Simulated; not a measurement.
The reference is MoSi$_{2}$ (space group I4/mmm, No. 139; a = 3.2168 Å, c = 7.8746 Å; relaxed with 0.1 eV smearing). Axes: x, y, z lie along a, b, c of the conventional cell.

Method: PBE/PAW, spin-orbit coupling left out.

Base values:

| Quantity | Value |
|---|---|
| Shortest interatomic distance | 2.597 Å |

Perturbation: strain tensor (xx, yy, zz, yz, xz, xy) = (+2.13, +1.69, +0.09, +0.33, +0.85, +0.27) %, atoms relaxed at fixed cell.

**Question.** What does the calculation give for the energy relative to the base after the change?

**Answer.** The energy goes up by 18 meV/atom.

**Question.** What does the calculation give for the shortest interatomic distance after the change?

**Answer.** The shortest interatomic distance decreases by 0.005 Å (2.597 Å → 2.592 Å).

No phonon test of stability was made. The final runs are not spin-polarised.
